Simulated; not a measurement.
Step 6 of the relaxation of C on the S site + 1 H in monolayer 1H WS2, charge 0: positions (Å) and forces (eV/Å). Calculation: PBE, PAW (plane waves to 420 eV). 3×3×1 Γ-centred k-points, spin-polarised from a moment of 1 μB. The relaxation began from host sites, with small random moves. Other starts of this defect can end lower.

```
49
Lattice="12.7496 0.0000 0.0000 -6.3748 11.0415 0.0000 0.0000 0.0000 20.0000" Properties=species:S:1:pos:R:3:forces:R:3 pbc="T T T"
W      0.1040     1.7797     9.9403   -0.0841    0.0686   -0.3130
C      1.6231     0.9084    10.9701    0.0083   -0.0344    0.1455
S      1.6318     0.8990     8.2468   -0.0038    0.0043    0.0778
W     -1.5961     4.5974     9.9881    0.1233   -0.1095   -0.1763
S      0.0175     3.6182    11.5475    0.0098    0.0347   -0.0291
S      0.0461     3.7219     8.3677    0.1278   -0.0398    0.0456
W     -3.1856     7.3593    10.0212   -0.0028   -0.0028   -0.0126
S     -1.5920     6.4197    11.5853    0.0090   -0.0038    0.0035
S     -1.5937     6.4500     8.4428    0.0062   -0.0227   -0.0020
W     -4.7664    10.1730     9.9530   -0.0260    0.0301    0.0729
S     -3.2060     9.2335    11.5728   -0.0144    0.0163   -0.0496
S     -3.1601     9.1823     8.4337    0.0028   -0.0107   -0.0394
W      3.1516     1.8083     9.9489   -0.0671   -0.0029    0.0945
S      4.7371     0.9212    11.5694    0.0195    0.0135   -0.0255
S      4.8114     0.9070     8.4308    0.0014   -0.0024   -0.0216
W      1.5982     4.5993    10.0030    0.0213    0.0147   -0.0975
S      3.1596     3.6308    11.5709    0.0130    0.0036   -0.0600
S      3.1940     3.6988     8.4293    0.0430    0.0185   -0.0313
W      0.0012     7.3571    10.0238    0.0105   -0.0136   -0.0016
S      1.5918     6.4255    11.5919   -0.0110    0.0127    0.0037
S      1.5930     6.4518     8.4469    0.0280    0.0075    0.0087
W     -1.5844    10.1163    10.0135    0.0157   -0.0080   -0.0237
S      0.0016     9.2009    11.5957   -0.0113    0.0022   -0.0002
S      0.0117     9.1964     8.4512   -0.0052   -0.0062   -0.0057
W      6.3749     1.8393    10.0214    0.0074    0.0063   -0.0147
S      7.9843     0.9297    11.5879    0.0021   -0.0091    0.0024
S      7.9566     0.9147     8.4428    0.0134    0.0022   -0.0142
W      4.7677     4.6046    10.0269    0.0105   -0.0080   -0.0218
S      6.3580     3.6792    11.5990    0.0181   -0.0109    0.0027
S      6.3573     3.6863     8.4601    0.0103   -0.0002   -0.0005
W      3.1839     7.3633    10.0270   -0.0086    0.0085    0.0036
S      4.7712     6.4472    11.6044    0.0183   -0.0057    0.0092
S      4.7739     6.4461     8.4586    0.0124   -0.0058    0.0053
W      1.5983    10.1235    10.0254    0.0108   -0.0059   -0.0084
S      3.2031     9.2107    11.5913   -0.0195    0.0144    0.0002
S      3.1786     9.1976     8.4479    0.0031   -0.0322    0.0014
W      9.5565     1.8443     9.9867    0.1578   -0.0682   -0.1918
S     11.2101     0.9361    11.5434    0.0298   -0.0300    0.0149
S     11.1377     0.8575     8.3584    0.1200   -0.1166    0.0472
W      7.9463     4.6139    10.0272    0.0090   -0.0109   -0.0274
S      9.5685     3.6770    11.5713    0.0071   -0.0012    0.0039
S      9.4974     3.7187     8.4193   -0.0658    0.0416   -0.1737
W      6.3655     7.3720    10.0270    0.0165    0.0052   -0.0185
S      7.9604     6.4562    11.5992    0.0305   -0.0103    0.0006
S      7.9545     6.4541     8.4600    0.0107   -0.0155    0.0002
W      4.7867    10.1207    10.0011   -0.0198   -0.0322   -0.1022
S      6.4086     9.2538    11.5694   -0.0280   -0.0189   -0.0439
S      6.3686     9.1888     8.4305    0.0001   -0.0346   -0.0249
H     -1.4617     2.6316     9.1991   -0.5602    0.3685    0.9873
```

The cell's energy here lies 0.54 eV above the relaxed end, reached after 11 steps.
